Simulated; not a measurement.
BAs (R3m), PBE with spin-orbit coupling, rigid bands run with an electronic-structure code: Condition of this run: biaxial stress in (111) of 6.4 GPa (compression positive) (the target of the relaxation). band gap 1.00 eV, N_c = 3.94e19 cm⁻³ and N_v = 5.49e18 cm⁻³ at 300 K, conductivity masses of 0.313 mₑ (electrons) and 0.332 mₑ (holes). Take k_BT = 0.02585 eV.

Q: Find the intrinsic carrier density and the intrinsic Fermi level.

A: n_i = √(N_c N_v) exp(−E_g/2k_BT) = 1.47e19 × exp(−19.34) = 5.9e10 cm⁻³. The level lies (k_BT/2) ln(N_v/N_c) = -25 meV from mid-gap (positive towards the conduction band). Each 0.1 eV added to the gap lowers n_i by a factor of 6.9.

Q: A film of it is 8 nm thick. Estimate the confinement energies in an infinite well.

A: ħ²π²/(2m t²) = 0.376 eV·nm²/(m/mₑ × t²) gives 18.8 meV for electrons and 17.7 meV for holes, so the gap would widen to about 1.04 eV. Finite barriers and nonparabolic bands lower this, and with several valleys or bands the heaviest mass along the normal sets the lowest level, not this average.

Q: What built-in voltage has an abrupt junction with N_A = 1e17 and N_D = 1e17 cm⁻³, all dopants ionised?

A: V_bi = E_g/e − (k_BT/e) ln(N_c N_v/(N_A N_D)) = 1.00 − 0.02585 × 9.98 = 0.74 V. It follows the computed gap one for one.

Rigid, parabolic bands with the computed gap; masses take one relaxation time for all states. Geometry: cell and atoms relaxed with PBEsol.
